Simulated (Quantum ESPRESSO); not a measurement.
## How a calculation on GePt2 (P-62m, 9 atoms in the cell) responds to its settings

```
CELL_PARAMETERS angstrom
      6.74399     0.00000     0.00000
     -3.37200     5.84047     0.00000
      0.00000     0.00000     3.54096
ATOMIC_POSITIONS crystal
  Ge 0.66667 0.33333 0.00000
  Ge 0.33333 0.66667 0.00000
  Ge 0.00000 0.00000 0.50000
  Pt 0.62181 0.00000 0.50000
  Pt 0.37820 0.37820 0.50000
  Pt 0.00000 0.62181 0.50000
  Pt 0.00000 0.28308 0.00000
  Pt 0.28308 0.00000 0.00000
  Pt 0.71693 0.71693 0.00000
```

Base run A: PBEsol, PSlibrary ultrasoft (PBE) pseudopotentials in Quantum ESPRESSO, self-consistent single point.

Its settings: ecutwfc = 45 Ry; ecutrho = 450 Ry; occupations = smearing; smearing = gauss; degauss = 0.0147 Ry; input_dft = pbesol; potentials = {Ge: Ge.pbe-n-rrkjus_psl.1.0.0.UPF, Pt: Pt.pbe-n-rrkjus_psl.1.0.0.UPF}; K_POINTS = automatic 3 3 5 0 0 0; conv_thr = 1e-10 Ry; mixing_beta = 0.7.

The starting cell comes from a database of computed structures (which also holds hypothetical and non-ambient phases and stackings), without a prior relaxation at this level. Spin polarisation is off. Without a gap this mesh is coarse (it stands for a supercell whose shortest vector is 18 Å).

ΔF is the free energy per atom less that of run A. 

| run | change | ΔF (meV/atom) | pressure (GPa) | largest force (eV/Å) | iterations |
|---|---|---|---|---|---|
| A | base | 0.00 | -0.65 | 0.016 | 12 |
| B | nosym: default → true | 0.00 | -0.65 | 0.016 | 18 |
| C | nosym: default → true; noinv: default → true | 0.00 | -0.65 | 0.016 | 17 |
| D | force_symmorphic: default → true | 0.00 | -0.65 | 0.016 | 12 |
| E | use_all_frac: default → true | 0.00 | -0.65 | 0.016 | 12 |

Runs B, C, D, E gave the same state as A (within 1 meV/atom). The fewest iterations to that state were 12 (A, D, E); the most were 18.
